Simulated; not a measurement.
We look at the energy of one form of C over another. The value is E(A) − E(B), in meV per atom.

A: C (graphite, P6₃/mmc), 4 atoms in the cell, strained: lattice held at the given values, k-point mesh 14×14×3 on the run's own vectors.
```yaml
crystal:
  lattice:
    - [2.46100, 0.00000, 0.00000]
    - [-1.23050, 2.13129, 0.00000]
    - [0.00000, 0.00000, 9.39120]
  atoms:
    - { symbol: C, position: [0.00000, 0.00000, 0.25000] }
    - { symbol: C, position: [0.00000, 0.00000, 0.75000] }
    - { symbol: C, position: [0.33333, 0.66667, 0.25000] }
    - { symbol: C, position: [0.66667, 0.33333, 0.75000] }
```

B: C (graphite, P6₃/mmc), 4 atoms in the cell, strained: lattice held at the given values, k-point mesh 14×14×5 on the run's own vectors.
```yaml
crystal:
  lattice:
    - [2.46100, 0.00000, 0.00000]
    - [-1.23050, 2.13129, 0.00000]
    - [0.00000, 0.00000, 6.70800]
  atoms:
    - { symbol: C, position: [0.00000, 0.00000, 0.25000] }
    - { symbol: C, position: [0.00000, 0.00000, 0.75000] }
    - { symbol: C, position: [0.33333, 0.66667, 0.25000] }
    - { symbol: C, position: [0.66667, 0.33333, 0.75000] }
```

All numbers come from an electronic-structure code, plane waves with PAW, its PAW set soft_1, cutoff 420 eV, 500 eV for r2SCAN. The structures are at rest with PBE+D3(BJ), within the held lattices; other levels are single points on them. HSE06 runs on coarser k-point meshes, mended by the PBE difference between the two meshes. Neutral cells; Fermi-Dirac smearing of at most 0.05 eV in the solids, energies taken to zero width. The lattices are those relaxed with PBE+D3(BJ) or held as stated, so at other levels the solids can be strained, which adds to the spread. A dispersion term (D3(BJ), or D4 for r2SCAN) was computed beside these levels and is taken off wherever the name lacks it. Nuclei at rest; no vibrational terms.

Levels: PBE, PBE+D3(BJ), LDA, r2SCAN, r2SCAN+D4, HSE06.

Q: Say for each level which of the two is the more stable.

A: C (graphite, P6₃/mmc) (A): PBE (-15), HSE06 (-11); C (graphite, P6₃/mmc) (B): PBE+D3(BJ) (32), LDA (21), r2SCAN (12), r2SCAN+D4 (35) (values in meV/atom; within 2 meV/atom of zero counts as too close to call). The levels span 50 meV/atom, from PBE (-15) to r2SCAN+D4 (35). They disagree on the sign.
